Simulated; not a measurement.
Hf interstitial in beta Si3N4 (the name describes the start): one set of geometries, relaxed with PBE, evaluated (PAW, plane waves to 420 eV, 500 eV under r2SCAN) with PBE, r2SCAN.

Set-up: 84-site cell; 2×2×2 shifted k-points; start: void with 6N6Si nearest; no spin–orbit coupling; not converged in cell size; relaxed from one start, so a lower configuration may exist; flagged in the runs: a doubtful potential alignment, a host whose relaxation on this sampling wasn't shown to rest, a strain field that reaches the edge of the cell.

```json
[
 {"quantity": "host gap (eV)", "PBE": "4.25", "r2SCAN": "4.90"},
 {"quantity": "neutral formation energy against hcp Hf (eV)", "PBE": "6.35", "r2SCAN": "6.36"},
 {"quantity": "largest moment on one atom at charge 0 (μB)", "PBE": "0.03", "r2SCAN": "0.04"}
]
```

PBE narrows the gap by 0.65 eV against r2SCAN, the highest level run.

The program is a quantum-chemistry and plane-wave code.
